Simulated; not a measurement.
The parent structure is YN in the rock salt structure (space group Fm-3m, No. 225; a = 4.8957 Å). Axes: x, y, z lie along the cube axes.

All numbers come from r2SCAN (PAW; 500 eV plane waves; no SOC).

Before the change:

```
Property                            Result
---------------------  -------------------
Band gap                           0.58 eV
Valence-band top at Γ  0.00, 0.00, 0.00 eV
```

The change: tensor shear ε_yz = +1.65 % (engineering shear γ = 0.0330); the atoms relax in the strained cell.

Predict the new band gap.

The band gap drops by 0.087 eV, from 0.58 eV to 0.50 eV.

How does this affect the stress?

The stress (xx, yy, zz, yz, xz, xy; compression positive) is (-0.11, 0.07, 0.07, -4.34, 0.00, 0.00) GPa.

Predict the new valence-band top at Γ.

The valence-band top at Γ (three highest levels, from the VBM) changes from 0.00, 0.00, 0.00 eV to 0.00, -0.08, -0.15 eV.

What does the calculation give for the energy relative to the base after the change?

The energy rises by 6.6 meV/atom.

Semilocal Kohn–Sham gaps tend to fall short of experiment. No phonon test of stability was made.
